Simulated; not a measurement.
Starting structure for the (10-10) surface of bulk 2H WSe2 in its 1x1 cell (cut with top plane 2 Se + W, bottom plane 2 Se + W), outermost plane spacing 0.95 Å in the ideal cut.

```xyz
30
Lattice="3.2789 0.0000 0.0000 0.0000 12.7885 0.0000 0.0000 0.0000 28.5000" Properties=species:S:1:pos:R:3 pbc="T T T"
Se     1.6394     7.9070     8.0976
Se     1.6394    11.2757     8.0976
W      1.6394     3.1971     8.0976
Se     0.0000     1.5128     9.0441
Se     0.0000     4.8815     9.0441
W      0.0000     9.5914     9.0441
Se     0.0000     7.9070    10.9371
Se     0.0000    11.2757    10.9371
W      0.0000     3.1971    10.9371
Se     1.6394     1.5128    11.8837
Se     1.6394     4.8815    11.8837
W      1.6394     9.5914    11.8837
Se     1.6394     7.9070    13.7767
Se     1.6394    11.2757    13.7767
W      1.6394     3.1971    13.7767
Se     0.0000     1.5128    14.7233
Se     0.0000     4.8815    14.7233
W      0.0000     9.5914    14.7233
Se     0.0000     7.9070    16.6163
Se     0.0000    11.2757    16.6163
W      0.0000     3.1971    16.6163
Se     1.6394     1.5128    17.5629
Se     1.6394     4.8815    17.5629
W      1.6394     9.5914    17.5629
Se     1.6394     7.9070    19.4559
Se     1.6394    11.2757    19.4559
W      1.6394     3.1971    19.4559
Se     0.0000     1.5128    20.4024
Se     0.0000     4.8815    20.4024
W      0.0000     9.5914    20.4024
```

Method: PBE with D3(BJ) dispersion (plane waves to 420 eV, PAW).

Slab: 30 atoms, Se20W10, 12.3 Å thick at the start; k 8x2x1, smearing 0.025 eV, dipole-corrected; all atoms relaxed; held to the start's symmetry, so lower structures may exist; no spin (no spin-polarised run to compare, though such a face may carry moments), no spin-orbit, no U.

### Question
Which atoms move most when this structure relaxes, how far, and what energy is gained?

### Answer
the energy falls by 1.05 eV. Moves over a fifth of the largest (Å, atoms counted from 1):

| atom | Δx | Δy | Δz |
|---|---|---|---|
| W3 | 0.00 | 0.00 | 0.49 |
| W30 | 0.00 | 0.00 | -0.49 |
| Se4 | 0.00 | -0.18 | -0.16 |
| Se5 | 0.00 | 0.18 | -0.16 |
| Se25 | 0.00 | -0.18 | 0.16 |
| Se26 | 0.00 | 0.18 | 0.16 |
| Se1 | 0.00 | 0.09 | -0.13 |
| Se2 | 0.00 | -0.09 | -0.13 |
| Se28 | 0.00 | 0.09 | 0.13 |
| Se29 | 0.00 | -0.09 | 0.13 |
| W9 | 0.00 | 0.00 | -0.10 |
| W24 | 0.00 | 0.00 | 0.10 |

Path of the relaxation:

| step | E − E_final (eV) | largest force component (eV/Å) |
|---|---|---|
| 1 | 1.047 | 1.816 |
| 2 | 0.473 | 0.651 |
| 3 | 0.101 | 0.326 |
| 4 | 0.048 | 0.301 |
| 5 | 0.002 | 0.081 |
| 6 | 0.000 | 0.013 |
| 7 | 0.000 | 0.013 |
